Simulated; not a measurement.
CoBr2: Br → F

Base system: CoBr2 in the CdI2 type structure (space group P-3m1, No. 164; a = 3.720 Å, c = 6.086 Å; ferromagnetic).

The change: F takes the place of Br on all its sites; the structure is relaxed again.

Method: DFT with r2SCAN+rVV10, PAW potentials and a 500 eV plane-wave cutoff, no spin-orbit coupling. Settings: 12×12×8 k-points, 0.05 eV Fermi–Dirac smearing, for the changed cell.

```yaml
volume_per_atom: 11.81 Å³ (base 24.31 Å³)
density: 4.54 g/cm³ (base 4.98 g/cm³)
lattice_parameter_a: 313.9 pm (base 372.0 pm)
C/a ratio: 1.322 (base 1.636)
space_group: P-3m1 (No. 164) (base P-3m1 (No. 164))
shortest_interatomic_distance: 204.3 pm (base 257.8 pm)
band_gap: 1.71 eV (base 1.46 eV)
gap_character: indirect, L → K (base indirect, A → K)
smallest_direct_gap: 1.74 eV (base 1.55 eV)
width_of_the_top_valence_band: 1.46 eV (base 0.98 eV)
magnetic_state: ferromagnetic (base ferromagnetic)
largest_site_moment: 2.62 μB (base 2.58 μB)
cell_shape: c/a far below the parent's, but still the CdI2 type (six F around each Co, three Co around each F)
```

Site moments (μB): Co 2.62, F 0.11, F 0.11.

The layered CoF2 here is a hypothetical phase (the real compound has the rutile structure): it was relaxed in the symmetry of its start and not tested for stability. No Hubbard U is applied, and the spin state is the run's own (CoF2 ferromagnetic; CoBr2 ferromagnetic); the real compound may be an antiferromagnetic insulator. The gap of CoBr2 joins edges of opposite spin (a spin-flip gap); both edges of CoF2 are of the minority spin. The cell of CoF2 became much flatter on relaxing, but kept the parent's symmetry and layered structure type.
